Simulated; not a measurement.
## Refining one setting for a (001) slab of YSn (cut from a parent of space group no. 221; 6 atoms in the cell)

```
CELL_PARAMETERS angstrom
      3.80030     0.00000     0.00000
      0.00000     3.80030     0.00000
      0.00000     0.00000    21.50070
ATOMIC_POSITIONS crystal
  Y  0.50000 0.50000 0.27906
  Y  0.50000 0.50000 0.45581
  Y  0.50000 0.50000 0.63257
  Sn 0.00000 0.00000 0.36744
  Sn 0.00000 0.00000 0.54419
  Sn 0.00000 0.00000 0.72094
```

Method: PBEsol, default PAW files made with PBE (plane waves).

The starting cell comes from a database of computed structures (which also holds hypothetical and non-ambient phases and stackings), without a prior relaxation at this level. The slab is cut from that crystal, and its faces are unrelaxed. The two faces of this cut differ, and no dipole correction was used.

Held fixed: kpoints.mp_grid.grid = 5 5 1; hamiltonian.xc = pbesol; hamiltonian.pseudopotentials = {kind: paw} (the program's default PAW files); scf.occupations.method = gaussian; scf.occupations.width = 0.272 eV.

ΔF is the free energy per atom less that of the last row (840 eV).

```tsv
basis.ecutwfc	ΔF (meV/atom)	largest force (eV/Å)	plane waves	iterations
170 eV	9937.2	0.662	1549	10
210 eV	1842.3	0.659	2199	9
250 eV	302.1	0.660	2731	8
295 eV	29.0	0.645	3613	8
335 eV	2.7	0.652	4357	8
380 eV	0.85	0.652	5181	8
420 eV	0.51	0.652	6095	9
485 eV	0.15	0.653	7565	9
545 eV	0.08	0.653	8985	9
630 eV	0.03	0.653	11121	9
735 eV	0.01	0.653	14107	9
840 eV	0.00	0.653	17101	9
```

The largest force at 170 eV is close to the last row's only by chance: it acts on the first Sn atom there, but on the first Y atom at 420 eV. The force on that Y atom is 0.410 eV/Å at 170 eV and 0.652 eV/Å at 420 eV.

Largest force within 0.005 eV/Å of the last row: from basis.ecutwfc = 335 eV on; the one before it is off by 0.0072 eV/Å. The value it settles on is 0.653 eV/Å at this level of theory and with the other settings as held.

Keys are those of the program.
